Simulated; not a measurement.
```yaml
crystal:
  lattice:
    - [4.39537, -4.22943, -0.03050]
    - [4.39537, 4.22943, -0.03050]
    - [-0.28348, 0.00000, 6.09327]
  atoms:
    - { symbol: Cs, position: [0.90664, 0.90664, 0.59576] }
    - { symbol: Ge, position: [0.37091, 0.37091, 0.13148] }
    - { symbol: I, position: [0.41225, 0.41225, 0.58045] }
    - { symbol: I, position: [0.92195, 0.41225, 0.09015] }
    - { symbol: I, position: [0.41225, 0.92195, 0.09015] }
```

Relaxed-ion tensors in this frame from the program, r2SCAN functional, plane-wave PAW. Proper piezoelectric stress tensor e (C/m²):

```
-0.40  -0.15  -0.08   0.00   0.08   0.00
 0.00   0.00   0.00   0.07   0.00  -0.19
 0.07   0.04   0.33   0.00  -0.11   0.00
```

Stiffness C (GPa):

```
15.9   8.3   4.6   0.0   1.0   0.0
 8.3  20.8   4.7   0.0   0.8   0.0
 4.6   4.7  22.2   0.0   1.5   0.0
 0.0   0.0   0.0   5.1   0.0   0.9
 1.0   0.8   1.5   0.0   5.0   0.0
 0.0   0.0   0.0   0.9   0.0   8.7
```

The cell is a database entry relaxed within its symmetry; it need not be the phase found at ambient conditions. Spin-orbit coupling is not included. Cs is the large-site (A) cation and Ge the one bonded closest to the anions (B).

Task: Obtain the piezoelectric strain tensor d.

Result: d = e S with S = C⁻¹, in pC/N:

```
-28.2    3.2    0.1    0.0   21.1    0.0
  0.0    0.0    0.0   17.9    0.0  -23.7
  2.2   -1.6   16.6    0.0  -27.1    0.0
```
Away from Γ the polar cell without biaxial strain shows a weakly imaginary mode on a 2×2×2 mesh, 9i cm⁻¹ at q = (0, -0.5, -0.5), so this cell is not a strict minimum at this level.
